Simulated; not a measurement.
**How far to go with the k-point mesh at a smearing width of 0.05 eV: Pt3Ti (P4mm, 4 atoms in the cell)**

```
Pt3Ti
1.0
    3.93960     0.00000     0.00000
    0.00000     3.93960     0.00000
    0.00000     0.00000     3.93960
Ti Pt
1 3
Direct
  0.00000   0.00000   0.01269
  0.00000   0.50000   0.50000
  0.50000   0.00000   0.50000
  0.50000   0.50000   0.00000
```

Method: PBE, PAW files (plane waves).

Base settings: basis.ecutwfc = 420 eV; kpoints.mp_grid.grid = 8 8 8; hamiltonian.xc = pbe; hamiltonian.pseudopotentials = {kind: paw} (the program's default PAW files); scf.occupations.method = gaussian; scf.occupations.width = 0.1 eV.

In this ladder: scf.occupations.width = 0.05 eV.

The second cell is the first with its lattice scaled by 0.98.

Only quantities that move along the ladder and can be compared are tabulated.

The count of work is k-points × plane waves × bands × iterations; it is no time. Core times come from one kind of shared machine, to one figure; runs under 30 s give none.

The starting cell has typed, rounded lattice constants, without a prior relaxation at this level. Its lattice was rescaled by up to half a per cent. One atom was moved a little off its site on purpose. Spin polarisation is off. The program's pressure includes its estimate of the finite-basis (Pulay) stress.

Steps (kpoints.mp_grid.grid): 3 3 3; 4 4 4; 5 5 5; 6 6 6; 8 8 8; 9 9 9; 11 11 11; 14 14 14; 16 16 16; 20 20 20.

Q: What is the coarsest kpoints.mp_grid.grid that holds the forces within 0.02 eV/Å of the last step, with all finer ones?

A: 5 5 5, at 0.022 of the last step's count of work; the step before is off by 0.028 eV/Å.

Q: What is the coarsest kpoints.mp_grid.grid that holds the free energy within 0.5 meV/atom of the last step, with all finer ones?

A: 9 9 9, at 0.10 of the last step's count of work; the step before is off by 0.84 meV/atom.

Q: What is the coarsest kpoints.mp_grid.grid that holds the energy of the compressed cell less the first within 1 meV/atom of the last step, with all finer ones?

A: 5 5 5, at 0.022 of the last step's count of work; the step before is off by 1.5 meV/atom.

| kpoints.mp_grid.grid | free energy less the last step's (meV/atom) | energy of the compressed cell less the first (meV/atom) | pressure (GPa) | largest difference of a force vector from the last step's (eV/Å) | count of work / last | core time / last (rough) |
|---|---|---|---|---|---|---|
| 3 3 3 | 36.90 | 65.40 | 3.45 | 0.023 | 0.0083 | – |
| 4 4 4 | -0.94 | 52.91 | 1.29 | 0.028 | 0.027 | – |
| 5 5 5 | 3.59 | 53.53 | 1.52 | 0.006 | 0.022 | – |
| 6 6 6 | 1.72 | 54.09 | 1.53 | 0.010 | 0.050 | – |
| 8 8 8 | 0.84 | 54.31 | 1.64 | 0.001 | 0.10 | – |
| 9 9 9 | -0.04 | 54.19 | 1.60 | 0.004 | 0.10 | – |
| 11 11 11 | -0.39 | 54.10 | 1.56 | 0.002 | 0.17 | – |
| 14 14 14 | -0.09 | 54.51 | 1.63 | 0.004 | 0.40 | 0.5 |
| 16 16 16 | -0.17 | 54.42 | 1.61 | 0.000 | 0.56 | 0.6 |
| 20 20 20 | 0.00 | 54.41 | 1.61 | 0.000 | 1.0 | 1 |

The energy difference between the two cells stays within 1 meV/atom of the last step's from 5 5 5 on, the total only from 8 8 8 on: much of the error is common to both cells and cancels.

Keys are those of the program.
